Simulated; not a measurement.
# Step by step: formation energy of Ba(CdP)2 (P-3m1) from the elements

Consider the formation energy of Ba(CdP)2 (P-3m1) from the elements. Reaction: 2 P (black phosphorus) + 2 Cd (hcp) + Ba (bcc) → Ba(CdP)2 (P-3m1). The sign is products less reactants. The value is per atom of the solid.

Ba(CdP)2 (P-3m1), 5 atoms in the cell; this is a cell whose start was taken from, or built on, an entry of a structure database, and that this text hasn't matched to a measured one. Conventional cell: a = 4.3837 Å, b = 4.3837 Å, c = 7.4895 Å, α = 90.00°, β = 90.00°, γ = 120.00°.

The program with PAW potentials; structures come from PBE+D3(BJ) relaxations, nuclei static, no net charge. The program runs with its default PAW set. Other levels take these structures. The lattices are those relaxed with PBE+D3(BJ), so at other levels the solids can be strained. A dispersion term (D3(BJ), or D4 for r2SCAN) was computed beside these levels and is taken off wherever the name lacks it. Spin-orbit coupling is left out.

Total energies of the cells in eV, at zero smearing width. They compare only within one column; the weights balance every element.

| cell | atoms | weight | r2SCAN |
|---|---|---|---|
| Ba(CdP)2 (P-3m1) | 5 | +2 | -24022.90690 |
| P (black phosphorus) | 4 | −1 | -3036.47913 |
| Cd (hcp) | 2 | −2 | -16536.35203 |
| Ba (bcc) | 1 | −2 | -5964.44523 |

r2SCAN: 2 × (-24022.90690) − (-3036.47913) − 2 × (-16536.35203) − 2 × (-5964.44523) = -7.740 eV; dividing by 10 atoms gives -0.77 eV/atom.

What follows from the r2SCAN value: A formula unit of Ba(CdP)2 has 5 atoms, so it forms with -0.7740 × 5 = -3.870 eV, or -373.4 kJ/mol at 96.485 kJ/mol per eV.
